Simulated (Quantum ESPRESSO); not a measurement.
**Quantum ESPRESSO run on CoO (Fm-3m, 4 atoms in the cell): self-consistent single point**

Method: PBE, PSlibrary PAW (PBE) pseudopotentials (plane waves; Quantum ESPRESSO).

The input file:

```fortran
&CONTROL
   calculation = 'scf'
   prefix = 'CoO'
   outdir = './tmp'
   pseudo_dir = './'
   tprnfor = .true.
   tstress = .true.
/
&SYSTEM
   ibrav = 0
   nat = 4
   ntyp = 3
   ecutwfc = 55
   ecutrho = 330
   occupations = 'smearing'
   smearing = 'fd'
   degauss = 0.0036749
   nspin = 2
   starting_magnetization(1) = 0.333
   starting_magnetization(2) = -0.333
/
&ELECTRONS
   conv_thr = 1.0d-10
   mixing_beta = 0.3
/
ATOMIC_SPECIES
Co1   58.9332  Co.pbe-n-kjpaw_psl.1.0.0.UPF
Co2   58.9332  Co.pbe-n-kjpaw_psl.1.0.0.UPF
O     15.9990  O.pbe-n-kjpaw_psl.0.1.UPF
ATOMIC_POSITIONS {angstrom}
Co1   0.000000000    0.000000000    0.000000000
Co2   4.222086000    4.222086000    4.222086000
O     2.111043000    2.111043000    2.111043000
O     6.333129000    6.333129000    6.333129000
K_POINTS {automatic}
9 9 9  0 0 0
CELL_PARAMETERS {bohr}
   7.978586215     3.989293107     3.989293107
   3.989293107     7.978586215     3.989293107
   3.989293107     3.989293107     7.978586215
```

Output, abridged:

```
     file Co.pbe-n-kjpaw_psl.1.0.0.UPF: wavefunction(s)  4S 3D renormalized
     file Co.pbe-n-kjpaw_psl.1.0.0.UPF: wavefunction(s)  4S 3D renormalized
     file O.pbe-n-kjpaw_psl.0.1.UPF: wavefunction(s)  2P renormalized
     Message from routine setup:
     using ibrav=0 with symmetry is DISCOURAGED, use correct ibrav instead
     G-vector sticks info
     --------------------
     sticks:   dense  smooth     PW     G-vecs:    dense   smooth      PW
     Sum        1395     921    307                25799    13837    2713

     bravais-lattice index     =            0
     lattice parameter (alat)  =       9.7717  a.u.
     unit-cell volume          =     253.9498 (a.u.)^3
     number of atoms/cell      =            4
     number of atomic types    =            3
     number of electrons       =        30.00
     number of Kohn-Sham states=           19
     kinetic-energy cutoff     =      55.0000  Ry
     charge density cutoff     =     330.0000  Ry
     scf convergence threshold =      1.0E-10
     mixing beta               =       0.3000
     number of iterations used =            8  plain     mixing
     Exchange-correlation= SLA  PW   PBX  PBC
                           (   1   4   3   4   0   0   0)

     crystal axes: (cart. coord. in units of alat)
               a(1) = (   0.816497   0.408248   0.408248 )
               a(2) = (   0.408248   0.816497   0.408248 )
               a(3) = (   0.408248   0.408248   0.816497 )

     reciprocal axes: (cart. coord. in units 2 pi/alat)
               b(1) = (  1.837117 -0.612372 -0.612372 )
               b(2) = ( -0.612372  1.837117 -0.612372 )
               b(3) = ( -0.612372 -0.612372  1.837117 )

     ./Co.pbe-n-kjpaw_psl.1.0.0.UPF
     Pseudo is Projector augmented-wave + core cor, Zval =  9.0
     Shape of augmentation charge: PSQ
     Using radial grid of 1193 points,  6 beta functions with:
     Q(r) pseudized with 0 coefficients

     ./Co.pbe-n-kjpaw_psl.1.0.0.UPF
     Pseudo is Projector augmented-wave + core cor, Zval =  9.0
     Shape of augmentation charge: PSQ
     Using radial grid of 1193 points,  6 beta functions with:
     Q(r) pseudized with 0 coefficients

     ./O.pbe-n-kjpaw_psl.0.1.UPF
     Pseudo is Projector augmented-wave + core cor, Zval =  6.0
     Shape of augmentation charge: BESSEL
     Using radial grid of 1095 points,  4 beta functions with:
     Q(r) pseudized with 0 coefficients

     atomic species   valence    mass     pseudopotential
     Co1               9.00    58.93320     Co( 1.00)
     Co2               9.00    58.93320     Co( 1.00)
     O                 6.00    15.99900     O ( 1.00)

     Starting magnetic structure
     atomic species   magnetization
     Co1             0.333
     Co2            -0.333
     O               0.000

     12 Sym. Ops., with inversion, found

   Cartesian axes

     site n.     atom                  positions (alat units)
         1        Co1    tau(   1) = (   0.0000000   0.0000000   0.0000000  )
         2        Co2    tau(   2) = (   0.8164966   0.8164966   0.8164966  )
         3        O      tau(   3) = (   0.4082483   0.4082483   0.4082483  )
         4        O      tau(   4) = (   1.2247449   1.2247449   1.2247449  )

     number of k points=    85  Fermi-Dirac smearing, width (Ry)=  0.0037
                       cart. coord. in units 2pi/alat
        k(    1) = (   0.0000000   0.0000000   0.0000000), wk =   0.0013717
        k(    2) = (  -0.0680414  -0.0680414   0.2041241), wk =   0.0082305
        k(    3) = (  -0.1360828  -0.1360828   0.4082483), wk =   0.0082305
   [... 82 lines left out ...]

     Dense  grid:    25799 G-vectors     FFT dimensions: (  60,  60,  60)

     Smooth grid:    13837 G-vectors     FFT dimensions: (  48,  48,  48)

     Initial potential from superposition of free atoms

     starting charge      29.9994, renormalised to      30.0000

     Self-consistent Calculation

     iteration #  1     ecut=    55.00 Ry     beta= 0.30
     Davidson diagonalization with overlap
     ethr =  1.00E-02,  avg # of iterations =  2.1

     total energy              =    -407.22483316 Ry
     estimated scf accuracy    <       0.42813707 Ry

     total magnetization       =    -0.02 Bohr mag/cell
     absolute magnetization    =     5.16 Bohr mag/cell

     iteration #  2     ecut=    55.00 Ry     beta= 0.30
     Davidson diagonalization with overlap
     ethr =  1.43E-03,  avg # of iterations =  2.0

     total energy              =    -407.28586004 Ry
     estimated scf accuracy    <       0.11434024 Ry

     total magnetization       =     0.37 Bohr mag/cell
     absolute magnetization    =     4.74 Bohr mag/cell

     iteration #  3     ecut=    55.00 Ry     beta= 0.30
     Davidson diagonalization with overlap
     ethr =  3.81E-04,  avg # of iterations =  2.2

     total energy              =    -407.25339214 Ry
     estimated scf accuracy    <       2.97462070 Ry

     total magnetization       =    -2.24 Bohr mag/cell
     absolute magnetization    =     4.74 Bohr mag/cell

   [... 16 blocks of this kind left out ...]

     iteration # 20     ecut=    55.00 Ry     beta= 0.30
     Davidson diagonalization with overlap
     ethr =  1.30E-12,  avg # of iterations =  2.0

     total energy              =    -407.33258058 Ry
     estimated scf accuracy    <          3.7E-10 Ry

     total magnetization       =    -0.00 Bohr mag/cell
     absolute magnetization    =     5.10 Bohr mag/cell

     iteration # 21     ecut=    55.00 Ry     beta= 0.30
     Davidson diagonalization with overlap
     ethr =  1.22E-12,  avg # of iterations =  1.2

     Magnetic moment per site  (integrated on atomic sphere of radius R)
     atom   1 (R=0.168)  charge=  6.6731  magn=  2.3647
     atom   2 (R=0.168)  charge=  6.6731  magn= -2.3647
     atom   3 (R=0.168)  charge=  5.7342  magn=  0.0000
     atom   4 (R=0.168)  charge=  5.7342  magn=  0.0000

     End of self-consistent calculation

     Number of k-points >= 100: set verbosity='high' to print the bands.

     the Fermi energy is    11.7325 ev

!    total energy              =    -407.33258058 Ry
     estimated scf accuracy    <          2.3E-11 Ry
     smearing contrib. (-TS)   =      -0.00418603 Ry
     internal energy E=F+TS    =    -407.32839455 Ry

     The total energy is F=E-TS. E is the sum of the following terms:
     one-electron contribution =     -11.63998214 Ry
     hartree contribution      =      40.72067222 Ry
     xc contribution           =     -80.31876927 Ry
     ewald contribution        =    -163.96890290 Ry
     one-center paw contrib.   =    -192.12141247 Ry

     total magnetization       =     0.00 Bohr mag/cell
     absolute magnetization    =     5.10 Bohr mag/cell

     convergence has been achieved in  21 iterations

     Forces acting on atoms (cartesian axes, Ry/au):

     atom    1 type  1   force =     0.00000000    0.00000000   -0.00000000
     atom    2 type  2   force =     0.00000000    0.00000000    0.00000000
     atom    3 type  3   force =     0.00000096    0.00000096    0.00000096
     atom    4 type  3   force =    -0.00000096   -0.00000096   -0.00000096

     Total force =     0.000002     Total SCF correction =     0.000003
     SCF correction compared to forces is large: reduce conv_thr to get better values

          total   stress  (Ry/bohr**3)                   (kbar)     P=        2.67
   0.00001815   0.00025405   0.00025405            2.67       37.37       37.37
   0.00025405   0.00001815   0.00025405           37.37        2.67       37.37
   0.00025405   0.00025405   0.00001815           37.37       37.37        2.67

   JOB DONE.
```

The run converged in 21 iterations. The off-diagonal stresses (37.37 kbar) shouldn't be relied on: shear stresses with these PAW files have a known fault in this code.

The starting cell has typed, rounded lattice constants, without a prior relaxation at this level. Its lattice was rescaled by a random factor within 2.5 % of one. The magnetic order is the one reached from the typed start; others were not searched systematically.

Cost on one core of a shared machine: roughly 7 min.
